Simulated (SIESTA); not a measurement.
**A self-consistent single point of a (001) slab of Cd (cut from a parent of space group no. 194; 4 atoms in the cell) with SIESTA**

Computed with GGA PBE, numerical atomic orbitals DZP, PseudoDojo PBE standard norm-conserving potentials (rewritten from UPF to PSML) run with SIESTA.

Input as run:

```
# files in the folder: Cd.psml (PseudoDojo PBE standard)
SystemName  Cd
SystemLabel cd

NumberOfAtoms                4
NumberOfSpecies              1
%block ChemicalSpeciesLabel
  1 48 Cd
%endblock ChemicalSpeciesLabel
LatticeConstant              2.971060 Ang
%block LatticeVectors
     1.000000000    0.000000000    0.000000000
    -0.500000000    0.866025257    0.000000000
     0.000000000    0.000000000    7.540985372
%endblock LatticeVectors
AtomicCoordinatesFormat      Fractional
%block AtomicCoordinatesAndAtomicSpecies
     0.666667000    0.333333000    0.437480000  1
     0.333333000    0.666667000    0.312434000  1
     0.666667000    0.333333000    0.687566000  1
     0.333333000    0.666667000    0.562520000  1
%endblock AtomicCoordinatesAndAtomicSpecies

XC.functional                GGA
XC.authors                   PBE
PAO.BasisSize                DZP
PAO.EnergyShift              0.01 Ry
MeshCutoff                   400 Ry
%block kgrid.MonkhorstPack
    8   0   0  0.0
    0   8   0  0.0
    0   0   1  0.0
%endblock kgrid.MonkhorstPack
OccupationFunction           MP
OccupationMPOrder            0
ElectronicTemperature        100.0 meV

MaxSCFIterations             150
SCF.Mixer.Method             Pulay
SCF.Mixer.Weight             0.25
SCF.Mixer.History            8
SCF.DM.Tolerance             1.0E-05
Diag.ParallelOverK           true
WriteForces                  true
```

Output, abridged:

```
reinit: Reading from file input.fdf

reinit: System Name: Cd
reinit: System Label: cd

coor:   Atomic-coordinates input format  =     Fractional

siesta: Atomic coordinates (Bohr) and species
siesta:      2.80725   1.62076  18.52237  1        1
siesta:     -0.00000   3.24153  13.22808  1        2
siesta:      2.80725   1.62076  29.11071  1        3
siesta:     -0.00000   3.24153  23.81641  1        4

siesta: System type = slab

initatomlists: Number of atoms, orbitals, and projectors:      4    76    72

siesta: ******************** Simulation parameters ****************************
redata: Spin configuration                          = none
redata: Time-Reversal Symmetry                      = T
redata: Number of Atomic Species                    =        1
redata: Mesh Cutoff                                 =   400.0000 Ry
redata: Net charge of the system                    =     0.0000 |e|
redata: Min. number of SCF Iter                     =        0
redata: Max. number of SCF Iter                     =      150
redata: SCF convergence failure will abort job
redata: SCF mix quantity                            = Hamiltonian
redata: Mix DM or H after convergence               =   F
redata: Recompute H after scf cycle                 =   F
redata: Mix DM in first SCF step                    =   T
redata: No kicks to SCF
redata: DM Mixing Weight for Kicks                  =     0.5000
redata: Require Harris convergence for SCF          =   F
redata: Harris energy tolerance for SCF             =     0.000100 eV
redata: Require DM convergence for SCF              =   T
redata: DM tolerance for SCF                        =     0.000010
redata: Require EDM convergence for SCF             =   F
redata: EDM tolerance for SCF                       =     0.001000 eV
redata: Require H convergence for SCF               =   T
redata: Hamiltonian tolerance for SCF               =     0.001000 eV
redata: Require (free) Energy convergence for SCF   =   F
redata: (free) Energy tolerance for SCF             =     0.000100 eV
redata: Using DFT-D3 dispersion                     =   F
redata: Using Saved Data (generic)                  =   F
redata: Method of Calculation                       = Diagonalization
redata: Electronic Temperature                      =  1160.4518 K
redata: Number of TDED substeps                     =        3
redata: Dynamics option                             = Single-point calculation
redata: Save all siesta data in one NC              =   F
redata: ***********************************************************************

%block SCF.Mixers
  Pulay
%endblock SCF.Mixers

%block SCF.Mixer.Pulay
  # Mixing method
  method pulay
  variant stable

  # Mixing options
  weight 0.2500
  weight.linear 0.2500
  history 8
%endblock SCF.Mixer.Pulay

DM_history_depth set to one: no extrapolation allowed by default for geometry relaxation
Size of DM history Fstack: 1
Total number of electrons:    80.000000
Total ionic charge:    80.000000

* ProcessorY, Blocksize:    1  64

* Orbital distribution balance (max,min):    76    76

k-point displ. along   1 input, could be:     0.00    0.50
k-point displ. along   2 input, could be:     0.00    0.50
 Kpoints in:           40 . Kpoints trimmed:           37

siesta: k-grid: Number of k-points = 37
siesta: k-points from Monkhorst-Pack grid
siesta: k-cutoff (effective) =    11.202 Ang
siesta: k-point supercell and displacements
siesta: k-grid:     8     0     0      0.000
siesta: k-grid:     0     8     0      0.000
siesta: k-grid:     0     0     1      0.000

diag: Algorithm                                     = D&C
diag: Parallel over k                               =   F
diag: Use parallel 2D distribution                  =   F
diag: Parallel block-size                           = 64
diag: Parallel distribution                         =     1 x     1
diag: Used triangular part                          = Lower
diag: Absolute tolerance                            =  0.100E-15
diag: Orthogonalization factor                      =  0.100E-05
diag: Memory factor                                 =  1.0000

superc: Internal auxiliary supercell:     5 x     5 x     1  =      25
superc: Number of atoms, orbitals, and projectors:    100   1900   1800

                        Single-point calculation

superc: Internal auxiliary supercell:     5 x     5 x     1  =      25
superc: Number of atoms, orbitals, and projectors:    100   1900   1800

outcell: Unit cell vectors (Ang):
        2.971060    0.000000    0.000000
       -1.485530    2.573013    0.000000
        0.000000    0.000000   22.404720

outcell: Cell vector modules (Ang)   :    2.971060    2.971060   22.404720
outcell: Cell angles (23,13,12) (deg):     90.0000     90.0000    120.0000
outcell: Cell volume (Ang**3)        :    171.2746
new_DM -- step:     1
Initializing Density Matrix...

Attempting to read DM from file... Failed...
DM filled with atomic data:

InitMesh: MESH = 32 x 32 x 270 = 276480
InitMesh: Mesh cutoff (required, used) =   400.000   401.375 Ry

stepf: Methfessel-Paxton step function
       Using Hermite-Gauss polynomials of order  0

        iscf     Eharris(eV)        E_KS(eV)     FreeEng(eV)     dDmax    Ef(eV) dHmax(eV)
   scf:    1   -19049.566532   -19070.248893   -19070.254127  0.562102 -1.072974 13.457585
   scf:    2   -19079.299874   -19075.914920   -19075.919801  0.270281 -2.075229  5.246824
   scf:    3   -19074.819104   -19076.466273   -19076.484838  0.178853 -1.824588  8.249322
   scf:    4   -19077.698944   -19077.523559   -19077.533946  0.107923 -2.298021  0.380436
   scf:    5   -19077.532322   -19077.530238   -19077.541127  0.014009 -2.336691  0.149148
   scf:    6   -19077.530932   -19077.531081   -19077.541101  0.009541 -2.439788  0.135855
   [... 2 lines left out ...]
   scf:    9   -19077.531630   -19077.531599   -19077.541744  0.000322 -2.442799  0.005580
   scf:   10   -19077.531594   -19077.531597   -19077.541744  0.000035 -2.442786  0.003571
   scf:   11   -19077.531592   -19077.531594   -19077.541745  0.000043 -2.442682  0.000176
   scf:   12   -19077.531599   -19077.531597   -19077.541745  0.000011 -2.442718  0.000062
   scf:   13   -19077.531597   -19077.531597   -19077.541745  0.000000 -2.442715  0.000019

SCF Convergence by DM+H criterion
max |DM_out - DM_in|         :     0.0000004163
max |H_out - H_in|      (eV) :     0.0000192105
SCF cycle converged after 13 iterations

Using DM_out to compute the final energy and forces

siesta: E_KS(eV) =           -19077.5316

siesta: E_KS - E_eggbox =    -19077.5316

siesta: Atomic forces (eV/Ang):
     1    0.000014   -0.000007    0.228095
     2   -0.000004    0.000002    0.380708
     3    0.000004   -0.000002   -0.380708
     4   -0.000014    0.000007   -0.228095
   Tot    0.000000   -0.000000    0.000000
   Max    0.380708
   Res    0.181184    sqrt( Sum f_i^2 / 3N )
   Max    0.380708    constrained

Stress tensor Voigt[x,y,z,yz,xz,xy] (kbar):       24.66       24.70       35.95        0.00       -0.00        0.04
(Free)E + p*V (eV/cell)   -19080.5816
Target enthalpy (eV/cell)   -19077.5417

siesta: Program's energy decomposition (eV):
siesta: Ebs     =     -2936.639322
siesta: Eions   =     27412.113811
siesta: Ena     =      3666.845883
siesta: Ekin    =      6695.606321
siesta: Enl     =       455.547793
siesta: Eso     =         0.000000
siesta: Edftu   =         0.000000
siesta: DEna    =       151.095684
siesta: DUscf   =         3.235851
siesta: DUext   =         0.000000
siesta: Ex      =     -2495.373971
siesta: Ec      =      -142.375346
siesta: Exc     =     -2637.749317
siesta: Eharris =    -19077.531597
siesta: Etot    =    -19077.531597
siesta: FreeEng =    -19077.541745

siesta: Atomic forces (eV/Ang):
siesta:      1    0.000014   -0.000007    0.228095
siesta:      2   -0.000004    0.000002    0.380708
siesta:      3    0.000004   -0.000002   -0.380708
siesta:      4   -0.000014    0.000007   -0.228095
siesta: ----------------------------------------
siesta:    Tot    0.000000   -0.000000    0.000000

siesta: Stress tensor (static) (eV/Ang**3):
siesta:     0.015392    0.000022   -0.000000
siesta:     0.000022    0.015417    0.000000
siesta:    -0.000000    0.000000    0.022436

siesta: Cell volume =        171.274585 Ang**3

siesta: Pressure (static):
siesta:                Solid            Molecule  Units
siesta:          -0.00019331         -0.00011194  Ry/Bohr**3
siesta:          -0.01774855         -0.01027767  eV/Ang**3
siesta:         -28.43631717        -16.46664114  kBar

siesta: Electric dipole (a.u.)  =    0.000000    0.000000    0.000000
siesta: Electric dipole (Debye) =    0.000000    0.000000    0.000000
```

The run converged in 13 iterations.

The starting cell has typed, rounded lattice constants, without a prior relaxation at this level. The slab is cut from that crystal, and its faces are unrelaxed. Its lattice was rescaled by up to half a per cent. Values carry the incompleteness of an atom-centred basis.
